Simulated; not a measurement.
A working input for BeO (P6_3mc, 12 atoms in the cell) (DFT, LDA (PW92), plane waves, PAW files made with PBE):

Input:
```yaml
# BeO
crystal:
  lattice:
    - [2.68266700, 0.00000000, 0.00000000]
    - [-1.34133400, 2.32325800, 0.00000000]
    - [0.00000000, 0.00000000, 13.16373500]
  atoms:
    - { symbol: Be, position_ang: [0.00000000, 0.00000000, 0.00000000] }
    - { symbol: Be, position_ang: [0.00000000, 0.00000000, 6.58186750] }
    - { symbol: Be, position_ang: [1.34133467, 0.77441856, 10.96868219] }
    - { symbol: Be, position_ang: [-0.00000167, 1.54883944, 4.38681469] }
    - { symbol: Be, position_ang: [1.34133467, 0.77441856, 2.19176188] }
    - { symbol: Be, position_ang: [-0.00000167, 1.54883944, 8.77362938] }
    - { symbol: O, position_ang: [0.00000000, 0.00000000, 11.51300263] }
    - { symbol: O, position_ang: [0.00000000, 0.00000000, 4.93113513] }
    - { symbol: O, position_ang: [1.34133467, 0.77441856, 9.31794982] }
    - { symbol: O, position_ang: [-0.00000167, 1.54883944, 2.73608232] }
    - { symbol: O, position_ang: [1.34133467, 0.77441856, 0.54629500] }
    - { symbol: O, position_ang: [-0.00000167, 1.54883944, 7.12816250] }
kpoints:
  mp_grid: { grid: [14, 14, 3] }
hamiltonian:
  xc: lda
  pseudopotentials: { paw: { folder: ./paw }, kind: paw }
scf:
  occupations: { method: fermi_dirac, width: 0.1 }
output:
  forces: true
  eigenvalues: true
  stress: true
```

The run converged in 7 iterations: free energy E − TS (on the zero of these files) -3880.5031 eV; top of the valence band (on the code's own zero) 5.64 eV; gap on the k-point mesh 7.29 eV; pressure -6.18 GPa; largest force (vector length) 0.082 eV/Å. Each of these slips is then made, one at a time:

(1)
```diff
+total_charge: 1.0
```

(2)
```diff
-  occupations: { method: fermi_dirac, width: 0.1 }
+  occupations: { method: fermi_dirac, width: 0.68 }
```

Q: How does each altered input end?

A: 
(1) An unintended net charge. The run converged in 8 iterations without an error; against the sound input the pressure goes from -6.18 to 5.88 GPa, the largest force goes from 0.082 to 0.092 eV/Å and no clean gap remains on the mesh (levels overlap or are partly filled), against 7.29 eV before. The missing electron leaves a hole in the valence band. The pressure of a charged periodic cell also depends on the compensating background and on the zero chosen for the potential, so its change is no physical response of BeO.

(2) A smearing width that would be far too large for a metal or a small gap, but does little here because the gap is many times wider. The run converged in 7 iterations, and against the sound input the free energy stays essentially unchanged (within 1 meV/atom), the pressure moves little (-6.18 to -6.09 GPa), the largest force hardly changes (0.082 to 0.079 eV/Å) and the gap on the mesh hardly changes (7.291 to 7.293 eV).

The starting cell was generated: these elements placed on a structure prototype, without a prior relaxation; it need not be a known phase or ordering of this composition. Its lattice was rescaled by a random factor within 2.5 % of one. In the base run, with a pressure of about -6 GPa the cell is away from its equilibrium volume at this level. The program's pressure includes its estimate of the finite-basis (Pulay) stress.

Left out of this page: 3 runs of the series outside the window shown, repeating another row's setting, or not comparable.
